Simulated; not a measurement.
## Ba2ZnN2, pressure series

Take Ba2ZnN2 (space group I4/mmm, No. 139; a = 4.1243 Å, c = 12.7942 Å) as the base.

Cell and atoms are relaxed at each pressure.

Level of theory: DFT with PBEsol, PAW potentials and a 420 eV plane-wave cutoff, spin-orbit coupling left out.

Candidates:
(a) pressure 30 GPa
(b) pressure 15 GPa
(c) pressure −2 GPa

For the base:

The c/a ratio comes out as 3.102.

### Question
Order them by c/a ratio, lowest first.

### Answer
(c) pressure −2 GPa (3.073), (a) pressure 30 GPa (3.118), (b) pressure 15 GPa (3.134)

The mesh was chosen for an insulator and is coarse for the gapless case. Load acts through the strain it causes; cell and atoms are relaxed under it. No phonon test of stability was made. Competing high-pressure phases were not computed. All final runs are without spin polarisation.
